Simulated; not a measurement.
Consider SnSe in the GeS type structure (space group Pnma, No. 62).

```yaml
crystal:
  lattice:
    - [11.23008, 0.00000, 0.00000]
    - [0.00000, 4.11174, 0.00000]
    - [0.00000, 0.00000, 4.23722]
  atoms:
    - { symbol: Sn, position: [0.61668, 0.75000, 0.57229] }
    - { symbol: Sn, position: [0.88332, 0.25000, 0.07229] }
    - { symbol: Sn, position: [0.38332, 0.25000, 0.42771] }
    - { symbol: Sn, position: [0.11668, 0.75000, 0.92771] }
    - { symbol: Se, position: [0.35902, 0.75000, 0.98071] }
    - { symbol: Se, position: [0.14098, 0.25000, 0.48071] }
    - { symbol: Se, position: [0.64098, 0.25000, 0.01929] }
    - { symbol: Se, position: [0.85902, 0.75000, 0.51929] }
```

Levels (PAW): PBEsol-D3(BJ) (420 eV, no spin-orbit coupling); HSE06 (420 eV, scalar-relativistic without spin-orbit coupling).

Its gap is 0.21 eV with PBEsol-D3(BJ) and 0.53 eV with HSE06.

It is then changed as follows: every Se is replaced by S; the structure is relaxed again.

With PBEsol-D3(BJ) the gap becomes 0.30 eV.

**Question.** If the HSE06 correction stayed the same, what would the HSE06 gap be, and what does the HSE06 run give?

**Answer.** A rigid correction of +0.32 eV gives 0.62 eV. The HSE06 run gives 0.61 eV, so the two effects roughly add.

Single points use the geometry relaxed with PBEsol-D3(BJ). HSE06 was sampled on its mesh, a few special points and the semilocal edge points, so its gap is an upper bound. Stability against distortions was not tested. The program warned that a D3 coordination switch lies within reach, so dispersion energies are less smooth here. The zero or small gap of SnSe can change with the level of theory.
